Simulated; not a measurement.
# A computed series for Li2O: pressure series

Start from Li₂O in the anti-CdI2 type structure (space group P-3m1, No. 164).

```
CELL_PARAMETERS angstrom
      3.05300     0.00000     0.00000
     -1.52650     2.64397     0.00000
      0.00000     0.00000     3.45994
ATOMIC_POSITIONS crystal
  O  0.00000 0.00000 0.00000
  Li 0.33333 0.66667 0.19663
  Li 0.66667 0.33333 0.80337
```

Cell and atoms are relaxed at each pressure.

Method: plane-wave PAW DFT at the PBE-D3(BJ) level (unnamed code 420 eV), no SOC.

Notes on the quantities. electron mass: principal values; enthalpy: H = E + PV relative to the base's energy.

```tsv
change	band gap	electron mass	enthalpy	c/a ratio	width of the top valence band
base	2.57 eV	0.25, 0.90, 0.90 mₑ	–	1.133	1.37 eV
P = −2 GPa	2.10 eV	0.26, 0.87, 0.87 mₑ	-0.12 eV/atom	1.224	1.09 eV
P = −1 GPa	2.37 eV	–	-0.06 eV/atom	1.166	1.25 eV
P = 3 GPa	3.07 eV	0.26, 0.95, 0.95 mₑ	+0.17 eV/atom	1.076	___
P = 7 GPa	3.50 eV	–	+0.37 eV/atom	1.034	2.04 eV
P = 15 GPa	4.20 eV	0.29, 1.1, 1.1 mₑ	+0.74 eV/atom	0.990	2.64 eV
P = 30 GPa	4.61 eV	0.42, 0.57, 0.78 mₑ	+1.36 eV/atom	0.950	3.25 eV
P = 50 GPa	4.78 eV	0.38, 0.57, 0.82 mₑ	+2.10 eV/atom	___	3.86 eV
P = 75 GPa	5.06 eV	0.36, 0.57, 0.88 mₑ	+2.92 eV/atom	0.907	4.45 eV
P = 100 GPa	5.37 eV	0.34, 0.58, 0.96 mₑ	+3.67 eV/atom	0.898	4.95 eV
```

**Question.** Some entries are withheld; estimate them.

**Answer.** 
- P = 3 GPa, width of the top valence band: 1.64 eV
- P = 50 GPa, c/a ratio: 0.924

Masses are band curvatures over ±0.01 Å⁻¹ around the edge. One number stands for values within 4 % of each other. Each relaxation kept the symmetry of its starting cell; stability was not tested. So far from ambient conditions the real material may have changed phase. Li2O in this structure type is a model phase that may not exist.
